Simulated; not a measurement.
Take PbTe in the rock salt structure (space group Fm-3m, No. 225; a = 6.5694 Å) as the base. Axes: x, y, z lie along the cube axes.

Level of theory: PBE (plane waves to 420 eV, PAW, no spin-orbit coupling), earlier PAW set.

For the base:

* **Smallest direct gap**: 0.83 eV

Now apply this change: biaxial strain +4.36 %, plane normal [110], relaxed out of plane (Cartesian); in-plane vectors clamped, the third vector and the atoms free.

Problem. Predict the new smallest direct gap and ratio −ε⊥/ε∥.

Solution. The smallest direct gap falls by 0.079 eV (0.83 eV → 0.76 eV); the ratio −ε⊥/ε∥ is 0.63.

A biaxial case was relaxed in a doubled cell and then solved in the primitive one. Spin-orbit coupling, missing from the scalar runs, can matter with Pb and Te. Whether these cells are dynamically stable was not tested.

The program is an electronic-structure code.
